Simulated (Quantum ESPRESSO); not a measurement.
**Sensitivity of a calculation on CrI3 (R-3, 8 atoms in the cell) to its settings**

```
CrI3
1.0
    3.35563     1.93737     6.17214
   -3.35563     1.93737     6.17214
    0.00000    -3.87475     6.17214
Cr I
2 6
Cartesian
  0.00000   0.00000   6.17207
  0.00000   0.00000  12.34433
 -2.23821   0.00194   7.80158
  1.11742  -1.93931   7.80158
  1.12078   1.93737   7.80158
  2.23821  -0.00194  10.71483
 -1.11742   1.93931  10.71483
 -1.12078  -1.93737  10.71483
```
Moments meant for the start (each program seeds them in its own way; μB, in the order of the atoms Cr Cr I I I I I I): 3.0 3.0 0.0 0.0 0.0 0.0 0.0 0.0.

Base run A: PBE, PSlibrary PAW (PBE) pseudopotentials (Quantum ESPRESSO), self-consistent single point.

Its settings: ecutwfc = 55 Ry; ecutrho = 495 Ry; occupations = smearing; smearing = marzari-vanderbilt; degauss = 0.0036749 Ry; nspin = 2; potentials = {Cr: Cr.pbe-spn-kjpaw_psl.1.0.0.UPF, I: I.pbe-n-kjpaw_psl.1.0.0.UPF}; K_POINTS = automatic 3 3 3 0 0 0; conv_thr = 1e-11 Ry; mixing_beta = 0.3.

The starting cell was generated: these elements placed on a structure prototype, without a prior relaxation; it need not be a known phase or ordering of this composition. Its lattice was rescaled by a random factor within 2.5 % of one. Spin-orbit coupling is off. The magnetic order is the one reached from the typed start; others were not searched systematically. Run B has too few bands to hold all majority-spin electrons of run A's state, which forces its moment down and its energy up.

ΔF is the free energy per atom less that of run A. A dash stands where there is no value to compare (another energy zero or no entropy term, no result, no spin, no clean gap, or a mesh too coarse for one). Total energies depend on the potentials, the functional and any Hubbard or dispersion term, so they are compared only between runs that share all of them.

Run A gave: pressure (GPa) 1.79; largest force (eV/Å) 0.879; size of the net moment (μB/atom) 0.75; k-points 6.

Runs:
- B: nbnd: default → 37
- C: lattice scaled by 1.03; ecutwfc: 55 Ry → 33 Ry; ecutrho: 495 Ry → 297 Ry
- D: ecutrho: 495 Ry → 550 Ry
- E: K_POINTS: automatic 3 3 3 0 0 0 → automatic 3 3 3 0 0 1
- F: conv_thr: 1e-11 Ry → 7.3e-05 Ry
- G: input_dft: default → vdw-df-obk8 [optB88-vdW]
- H: mixing_beta: 0.3 → 0.05
- I: mixing_ndim: default → 6
- J: conv_thr: 1e-11 Ry → 1e-05 Ry

Problem. What does run C change against A?

Solution. The free energy rises by 555 meV/atom, the pressure goes from 1.79 to -18.22 GPa, the largest force goes from 0.879 to 1.142 eV/Å, the gap on the mesh goes from 0.526 to 0.448 eV and the size of the net moment stays at 0.75 μB/atom. The stretch and the lower cutoffs act together here: the smaller basis is incomplete, which raises the energy and adds a spurious (Pulay) stress, so these shifts are not the response of the crystal to stretching alone.

| run | ΔF (meV/atom) | pressure (GPa) | largest force (eV/Å) | size of the net moment (μB/atom) | k-points |
|---|---|---|---|---|---|
| A | 0.00 | 1.79 | 0.879 | 0.75 | 6 |
| B | 187.1 | 0.23 | 0.961 | 0.50 | 6 |
| C | 555.1 | -18.22 | 1.142 | 0.75 | 6 |
| D | 0.30 | 1.79 | 0.879 | 0.75 | 6 |
| E | -0.23 | 1.77 | 0.879 | 0.75 | 14 |
| F | 0.00 | 1.71 | 0.878 | 0.75 | 6 |
| G | – | 1.53 | 0.810 | 0.75 | 6 |
| H | 0.00 | 1.79 | 0.879 | 0.75 | 6 |
| I | 0.00 | 1.79 | 0.879 | 0.75 | 6 |
| J | 0.00 | 1.71 | 0.878 | 0.75 | 6 |
